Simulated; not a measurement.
**Nb2CS under a change: C → Pb**

The parent structure is Nb₂CS (space group P6_3/mmc, No. 194; a = 3.268 Å, c = 11.563 Å; a cell from a computed database, its experimental status unchecked).

Now apply this change: full substitution C → Pb, then cell and atoms are relaxed.

All numbers come from PBEsol (plane waves to 420 eV, PAW, no SOC). Settings: 16×16×3 k-points, 0.05 eV Fermi–Dirac smearing, for the changed cell.

The volume per atom increases by 4.86 Å³, from 13.37 Å³ to 18.23 Å³ and the density grows by 2.54 g/cm³ (7.14 g/cm³ → 9.68 g/cm³). The c/a ratio rises by 1.388 to 4.926 and the space group is still P6_3/mmc (No. 194). The shortest interatomic distance goes up by 0.4844 bohr, from 4.138 bohr to 4.623 bohr and the band gap remains zero.

Cost of the whole job for the changed cell (relaxation, final SCF and bands): very roughly 4 core-minutes.

Stability against distortions was not tested. As relaxed here, Nb2PbS is a hypothetical phase, not in the database extracts checked. All final runs are without spin polarisation. Nb2PbS changed shape or symmetry markedly on relaxing and may have left the parent's structure type. Nb2PbS has a high density of states at the Fermi level and may be magnetic at this level.

The program is a code for electronic structure.
